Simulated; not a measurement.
We look at the energy change from cell B to cell A (Ge put in). Reaction: cell B + Ge (diamond) → cell A. Negative: the products are lower in energy.

Cell A: a cell of composition Ge41, 5.07 g/cm³, strained in plane, with a, b and their angle held at those of Ge (diamond, Fd-3m); spin state with PBE: run without spin, k-point mesh 4×3×2.
```
CELL_PARAMETERS angstrom
      5.76130    -0.00001     0.00502
     -0.00002     9.10932     0.04191
      0.01551     0.08198    18.58086
ATOMIC_POSITIONS crystal
  Ge 0.52415 0.43740 0.27374
  Ge 0.31516 0.84378 0.12591
  Ge 0.29602 0.23611 0.21842
  Ge 0.16644 0.98822 0.02332
  Ge 0.03489 0.73770 0.21696
  Ge 0.05087 0.13988 0.32176
  Ge 0.76093 0.53818 0.17450
  Ge 0.80910 0.93846 0.27253
  Ge 0.84223 0.79067 0.47560
  Ge 0.01605 0.34289 0.12697
  Ge 0.00979 0.54904 0.42381
  Ge 0.81739 0.13155 0.07262
  Ge 0.77959 0.33638 0.36998
  Ge 0.51317 0.63190 0.07229
  Ge 0.56865 0.03740 0.17444
  Ge 0.55825 0.84269 0.37120
  Ge 0.51643 0.26071 0.47464
  Ge 0.16259 0.48838 0.02387
  Ge 0.28116 0.64298 0.32140
  Ge 0.31995 0.04645 0.41892
  Ge 0.80481 0.44395 0.77553
  Ge 0.01843 0.04695 0.62994
  Ge 0.04779 0.64660 0.72649
  Ge 0.19914 0.91233 0.52909
  Ge 0.28148 0.14867 0.72586
  Ge 0.29220 0.74183 0.82941
  Ge 0.55143 0.34752 0.68022
  Ge 0.52129 0.94458 0.77471
  Ge 0.51681 0.13337 0.97470
  Ge 0.30532 0.54488 0.62880
  Ge 0.31220 0.34535 0.92173
  Ge 0.53337 0.75867 0.57625
  Ge 0.56548 0.54232 0.87351
  Ge 0.78885 0.25263 0.57851
  Ge 0.77932 0.84462 0.68071
  Ge 0.76286 0.04127 0.87258
  Ge 0.81354 0.63384 0.97475
  Ge 0.14049 0.39274 0.52995
  Ge 0.03747 0.24174 0.82916
  Ge 0.01647 0.84616 0.92139
  Ge 0.52348 0.56696 0.46225
```

Cell B: a cell of composition Ge40, 4.99 g/cm³, strained in plane, with a, b and their angle held at those of Ge (diamond, Fd-3m); spin state with PBE: run without spin, k-point mesh 4×3×2.
```
CELL_PARAMETERS angstrom
      5.76130     0.00000     0.00000
      0.00000     9.10941     0.00000
      0.00000     0.00000    18.43927
ATOMIC_POSITIONS crystal
  Ge 0.52482 0.44475 0.27497
  Ge 0.31467 0.84778 0.12879
  Ge 0.28979 0.24281 0.22295
  Ge 0.16648 0.99057 0.02504
  Ge 0.04311 0.74267 0.22301
  Ge 0.04313 0.14666 0.32708
  Ge 0.76655 0.54416 0.17704
  Ge 0.80810 0.94478 0.27498
  Ge 0.81599 0.75258 0.47554
  Ge 0.01832 0.34785 0.12865
  Ge 0.01864 0.54151 0.42144
  Ge 0.81586 0.13684 0.07440
  Ge 0.76661 0.34535 0.37289
  Ge 0.51735 0.63707 0.07441
  Ge 0.56640 0.04427 0.17704
  Ge 0.56650 0.84522 0.37291
  Ge 0.51755 0.25235 0.47550
  Ge 0.16673 0.49087 0.02501
  Ge 0.28994 0.64657 0.32712
  Ge 0.31465 0.04154 0.42135
  Ge 0.80851 0.44414 0.77497
  Ge 0.01866 0.04111 0.62879
  Ge 0.04354 0.64608 0.72295
  Ge 0.16685 0.89832 0.52504
  Ge 0.29023 0.14622 0.72301
  Ge 0.29020 0.74223 0.82708
  Ge 0.56679 0.34472 0.67704
  Ge 0.52523 0.94411 0.77498
  Ge 0.51734 0.13631 0.97554
  Ge 0.31501 0.54103 0.62865
  Ge 0.31469 0.34738 0.92144
  Ge 0.51747 0.75204 0.57440
  Ge 0.56672 0.54354 0.87289
  Ge 0.81598 0.25182 0.57441
  Ge 0.76694 0.84462 0.67704
  Ge 0.76683 0.04366 0.87291
  Ge 0.81579 0.63654 0.97550
  Ge 0.16661 0.39802 0.52501
  Ge 0.04340 0.24232 0.82712
  Ge 0.01869 0.84735 0.92135
```

Reference: Ge (diamond, Fd-3m), 2 atoms in the cell, the relaxed perfect crystal repeated, atoms not moved again, k-point mesh 4×3×24 on the run's own vectors.

Plane-wave PAW calculations with the program, its default PAW set, cutoff 420 eV, 500 eV for r2SCAN. The structures are at rest with PBE, within the held lattices; other levels are single points on them. Neutral cells; Fermi-Dirac smearing of at most 0.05 eV in the solids, energies taken to zero width. The lattices are those relaxed with PBE or held as stated, so at other levels the solids can be strained, which adds to the spread. Larger cells are relaxed from a start prepared with the learned potential CHGNet, on a coarser mesh till forces fall under 0.03 eV/Å, which some starts already meet. A dispersion term (D3(BJ), or D4 for r2SCAN) was computed beside these levels and is taken off wherever the name lacks it. The PAW files were made for PBE and serve at the other functionals too. Space groups of crystals are read within 0.01 Å. Static lattices, no vibrational contributions. Cells are local rest points, mostly with their start's symmetry. No correction for cell size. Cell B has symmetry Pcca within 0.02 Å and got no random move, so less symmetric positions, which may lie lower, weren't tried.

Q: Estimate the value that r2SCAN returns for this input.

A: 2.38 eV, for cell B + Ge (diamond) → cell A.

Q: How does the value move with the functional?

A: 
```json
[
 {"Functional": "PBE", "value (eV)": "1.76", "less r2SCAN": "-0.62"}
]
```

The levels shown span 0.62 eV, from PBE (1.76) to r2SCAN (2.38).
